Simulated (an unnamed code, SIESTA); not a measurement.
An unnamed-code input for a self-consistent single point of Al₂Pt (Fm-3m, 3 atoms in the cell) (DFT, PBE, plane waves, PAW files):

Unnamed-code input:
```yaml
# Al2Pt
crystal:
  lattice:
    - [0.000000, 2.853193, 2.853193]
    - [2.853193, 0.000000, 2.853193]
    - [2.853193, 2.853193, 0.000000]
  atoms:
    - { symbol: Al, position_ang: [1.426597, 1.426597, 1.426597] }
    - { symbol: Al, position_ang: [4.279789, 4.279789, 4.279789] }
    - { symbol: Pt, position_ang: [0.000000, 0.000000, 0.000000] }
kpoints:
  mp_grid: { grid: [13, 13, 13] }
hamiltonian:
  xc: pbe
  pseudopotentials: { paw: { folder: ./paw }, kind: paw }
scf:
  occupations: { method: gaussian, width: 0.0073 Ry }
output:
  forces: true
  eigenvalues: true
  stress: true
```

Task: Translate this input to SIESTA.

Result: This is the input that was run; spellings and numerical settings could be chosen otherwise.

```
# files in the folder: Al.psml Pt.psml (PseudoDojo PBE standard)
SystemName  Al2Pt
SystemLabel Al2Pt

NumberOfAtoms                3
NumberOfSpecies              2
%block ChemicalSpeciesLabel
  1 13 Al
  2 78 Pt
%endblock ChemicalSpeciesLabel
LatticeConstant              4.035024 Ang
%block LatticeVectors
     0.000000000    0.707106823    0.707106823
     0.707106823    0.000000000    0.707106823
     0.707106823    0.707106823    0.000000000
%endblock LatticeVectors
AtomicCoordinatesFormat      Ang
%block AtomicCoordinatesAndAtomicSpecies
     1.426596500    1.426596500    1.426596500  1
     4.279789500    4.279789500    4.279789500  1
     0.000000000    0.000000000    0.000000000  2
%endblock AtomicCoordinatesAndAtomicSpecies

XC.functional                GGA
XC.authors                   PBE
PAO.BasisSize                DZP
PAO.EnergyShift              0.01 Ry
MeshCutoff                   350 Ry
%block kgrid.MonkhorstPack
   13   0   0  0.0
    0  13   0  0.0
    0   0  13  0.0
%endblock kgrid.MonkhorstPack
OccupationFunction           MP
OccupationMPOrder            0
ElectronicTemperature        0.1 eV

MaxSCFIterations             150
SCF.Mixer.Method             Broyden
SCF.Mixer.Weight             0.2
SCF.Mixer.History            8
SCF.DM.Tolerance             1.0E-05
Diag.ParallelOverK           true
WriteForces                  true
Charge.Mulliken              end
```

Basis settings and potentials, where a program has them, do not carry over. This input uses DFT, GGA PBE, numerical atomic orbitals DZP, PseudoDojo PBE standard norm-conserving potentials (rewritten from UPF to PSML). The width in Ry is rounded to four decimals. Both were run: pressure 20.82 GPa in the unnamed code and 21.42 in SIESTA. The unnamed code's pressure is the one without its finite-basis correction.

On SIESTA: the starting cell comes from a database of computed structures (which also holds hypothetical and non-ambient phases and stackings), without a prior relaxation at this level. Its lattice was rescaled by a random factor within 2.5 % of one. For this run, on top of that: lattice scaled by 0.98. Spin polarisation is off. Values carry the incompleteness of an atom-centred basis. With a pressure of about 21 GPa the cell is away from its equilibrium volume at this level.

On the unnamed code: the starting cell comes from a database of computed structures (which also holds hypothetical and non-ambient phases and stackings), without a prior relaxation at this level. Its lattice was rescaled by a random factor within 2.5 % of one. For this run, on top of that: lattice scaled by 0.98. Spin polarisation is off. With a pressure of about 21 GPa the cell is away from its equilibrium volume at this level.
